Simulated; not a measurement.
**By hand: energy of one form of AlOF over another**

Consider the energy of one form of AlOF over another. The value is E(A) − E(B), in meV per atom.

A: AlOF (Amm2), 12 atoms in the cell; this is a hypothetical cell, made by placing O and F in one ordered pattern on the anion sites of a rutile-type lattice and relaxing it.
```
CELL_PARAMETERS angstrom
      0.00000     3.08584     3.15198
      0.00000    -3.08584     3.15198
      5.90478     0.00000     0.00000
ATOMIC_POSITIONS crystal
  Al 0.48034 0.48034 0.00000
  Al 0.01746 0.01746 0.72473
  F  0.70674 0.70674 0.77918
  O  0.30389 0.30389 0.76268
  F  0.81049 0.19597 0.00000
  F  0.19597 0.81049 0.00000
  Al 0.45295 0.45295 0.50000
  Al 0.01746 0.01746 0.27527
  F  0.70674 0.70674 0.22082
  O  0.30389 0.30389 0.23732
  O  0.79760 0.20646 0.50000
  O  0.20646 0.79760 0.50000
```

B: AlOF (P1), 9 atoms in the cell; this is a structure built by hand that this text hasn't matched to a measured one.
```xyz
9
Lattice="5.2088 0.0103 -0.0448 2.6094 4.8293 0.0335 -0.0458 0.0766 5.7561" Properties=species:S:1:pos:R:3 pbc="T T T"
Al     6.5156     2.2957     1.1760
Al     3.7249     2.5771     4.6490
Al     5.3960     4.8661     2.7577
O      1.8392     0.6995     1.4457
F      2.3738     3.0368     5.6813
O      3.5527     1.2230     3.7079
F      5.0480     2.2928     0.0975
F      4.1422     4.1047     3.9450
O      6.2927     3.4471     2.3861
```

The program with PAW potentials; structures come from PBE relaxations, nuclei static, no net charge. The program runs with its default PAW set. Other levels take these structures. The lattices are those relaxed with PBE, so at other levels the solids can be strained, which adds to the spread. A dispersion term (D3(BJ), or D4 for r2SCAN) was computed beside these levels and is taken off wherever the name lacks it. No phonons were computed, so neither form is shown to be a true minimum; A could still fall lower once its symmetry is let go, while B (P1) has none to let go.

Total energies of the cells in eV, at zero smearing width. They compare only within one column; the weights balance every element.

```
cell            atoms  weight          PBE       PBEsol
--------------  -----  ------  -----------  -----------
A: AlOF (Amm2)     12      +1  -7669.56699  -7560.09354
B: AlOF (P1)        9    −4/3  -5751.02402  -5668.17483
```

PBE: (-7669.56699) − 4/3 × (-5751.02402) = -1.535 eV; dividing by 12 atoms gives -128 meV/atom.

PBEsol: (-7560.09354) − 4/3 × (-5668.17483) = -2.527 eV; dividing by 12 atoms gives -211 meV/atom.

What follows from the PBE value: Against the thermal energy at 300 K, k_BT = 25.9 meV, the difference of 127.9 meV per atom is 4.9 k_BT. To turn the order at 1000 K, where k_BT = 86.2 meV, the higher one would need 1.5 k_B per atom more entropy.
